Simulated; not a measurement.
# fluorite (1 1 1) on germanium (1 1 1) (film strained to the substrate, started from cuts of the bulks and a machine-learned relaxation; metallic at this level, with no gap by band count; slabs Ge8 and Ca4F8)

A periodic stack without vacuum, fluorite (1 1 1) on germanium (1 1 1) (film strained to the substrate, started from cuts of the bulks and a machine-learned relaxation; metallic at this level, with no gap by band count; slabs Ge8 and Ca4F8): substrate slab Ge8, film Ca4F8, surface cells [[1, -1], [0, 1]] and [[0, 1], [-1, 0]], film strained by +4.5 and +4.5 %, outermost planes Ge/Ge and F/F as cut, which need not be the usual terminations.

The start was prepared with a machine-learned potential, and the result is one local minimum, with the in-plane cell held and forces under 0.04 eV/Å; the outer germanium planes have rebuilt and no longer follow the diamond stacking, while the fluorite film keeps its F–Ca–F layers.

Computed with PBE (plane waves to 420 eV, PAW). No spin–orbit coupling; the runs are not spin-polarised; PBE gaps are too small against experiment. Its k-point mesh 7×7×1, Fermi–Dirac width 0.05 eV.

The interface area is 14.4 Å² and the period comes out as 27.70 Å. The heights between the nearest atoms of the two slabs at the two interfaces is 2.99 and 3.04 Å.

```
CaF2Ge2
1.0
    4.07313    -0.00012    -0.01656
   -2.03591     3.52692     0.06895
   -1.95349     1.96881    27.75028
Ge Ca F
8 4 8
Direct
  0.31342   0.97606   0.06492
  0.98530   0.26523   0.11619
  0.32489   0.89464   0.16371
  0.34159   0.82561   0.25621
  0.68038   0.47067   0.28756
  0.99268   0.07454   0.36532
  0.34452   0.70592   0.41851
  0.02191   0.00738   0.46512
  0.96006   0.78988   0.59762
  0.30966   0.37862   0.70716
  0.65949   0.96732   0.81763
  0.00990   0.55724   0.92732
  0.62320   0.14090   0.57292
  0.29741   0.43672   0.62500
  0.97239   0.73010   0.68141
  0.64713   0.02590   0.73463
  0.32240   0.31870   0.79214
  0.99723   0.61476   0.84532
  0.67254   0.90857   0.90170
  0.34779   0.20474   0.95515
```
